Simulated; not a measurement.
Starting geometry of a relaxation of a model of amorphous silicon (Si64), as a machine-learned potential (CHGNet) and a short ab initio anneal left it, thermal displacements included (the thermostat lags, so the frame can be far hotter than the set 300 K). It is a model cell: composition and starting density were chosen by hand, and all elements were melted together.

```xyz
64
Lattice="11.1262 0.0000 0.0000 0.0000 11.1262 0.0000 0.0000 0.0000 11.1262" Properties=species:S:1:pos:R:3 pbc="T T T"
Si     8.6687     0.9414     6.3608
Si     9.3129     1.3660     4.0711
Si     6.4020     3.6832     2.6778
Si     7.6004     1.6255     2.3396
Si     2.3102     7.7617     9.6798
Si     1.5454     2.9823     1.0335
Si     9.7011    10.3367     0.8866
Si     4.6348    10.0320     0.5754
Si     6.5716     7.4691     5.9833
Si     4.1547     1.6103     9.9691
Si     2.8342     0.8235     5.9397
Si     9.1620     7.4044     7.9177
Si     5.5920    10.5130     3.7810
Si     9.8419     5.1672     7.9678
Si     2.8555     4.1793     8.0913
Si     7.4537     9.8618     2.3921
Si     3.1876     4.0676    10.5236
Si     0.2688     3.9139     5.3663
Si     8.0106     5.7505     6.2062
Si     2.2927    10.1352     1.0201
Si     7.4613     9.5980     8.7696
Si     3.3794     8.7255     7.7778
Si     9.9366     8.1813     5.2372
Si     0.2038     6.3606     6.4110
Si     6.1165     8.2698     1.1799
Si    10.2818     7.6847    10.1487
Si    10.3677     5.9520     2.3498
Si    11.0618     0.0242     3.1190
Si     8.3075     8.6431    11.0522
Si     0.7310     9.3099    10.6614
Si     1.5831     2.7292     6.8882
Si     6.6176     3.0747     9.5316
Si     8.5629     4.6470     3.2850
Si     7.4508     0.8996     9.6209
Si     0.9583     4.3947     2.9617
Si     4.6510     1.1605     7.4348
Si     9.4072    10.0582     7.1447
Si     0.4395     9.3995     4.5755
Si     4.5111     8.4713     4.2405
Si     5.4112     3.3389     0.3563
Si     4.0507     7.0115     5.9763
Si     9.0748     3.4106     5.2695
Si     8.8492     1.3192     0.3474
Si     4.8877     6.7547     2.5379
Si     5.2019     2.9170     4.4312
Si     5.1929     3.5544     7.5598
Si     2.2306     6.3829     7.4563
Si     5.0843     1.1189     1.3555
Si     9.1831     2.6004     7.9167
Si     7.8450     8.4090     4.1646
Si     5.1746    10.5013     8.9346
Si     6.3986     1.0363     5.6364
Si     1.5603    10.1205     6.6136
Si    10.9255     3.2168    10.6960
Si     1.8613     5.9042     0.1510
Si     2.3017     8.5271     3.3126
Si     0.2429     1.8362     8.7063
Si     1.8235     1.0690     2.3573
Si    10.7829     5.5583    11.0045
Si     5.4793     5.0736     5.8842
Si     0.1007    10.5163     8.5764
Si     6.7624     6.0032     3.8130
Si     3.8537     1.0640     3.6761
Si     2.4832     6.3015     2.4588
```

Level of theory: PBE, scalar-relativistic without spin-orbit coupling (plane waves to 420 eV, PAW). Sampling: one k-point at (1/4, 1/4, 1/4); Fermi-Dirac width 0.05 eV; no spin polarisation. The cell may change its volume and shape.

Neighbours within Si-Si 2.68 Å count as bonded.

Q: What does the relaxation do?

A: The energy falls by 183 meV/atom in 28 steps, and the largest force component goes from 2.57 to 0.030 eV/Å. The run converged. The volume changes by -2.5 %, to 1342.3 Å³ (the energy change holds a step of up to some meV/atom where a fresh plane-wave basis is taken at the new cell). Stress components of up to 0.0 GPa stay. Mean coordination at one set of cut-offs (metal atoms count anions alone where O, N, F or Cl are present): Si 3.84 to 4.03. A later run seeded with moments lost them.

Q: Which 6 atoms move most, and how (Å, apart from the cell's own change and a common shift)?

A: 
| atom | dx | dy | dz |
|---|---|---|---|
| Si14 | -0.91 | -0.79 | -1.32 |
| Si9 | 0.42 | 0.54 | 0.76 |
| Si19 | -1.01 | -0.05 | -0.09 |
| Si42 | 0.50 | 0.09 | -0.76 |
| Si21 | 0.04 | 0.74 | 0.52 |
| Si24 | -0.48 | -0.60 | -0.12 |
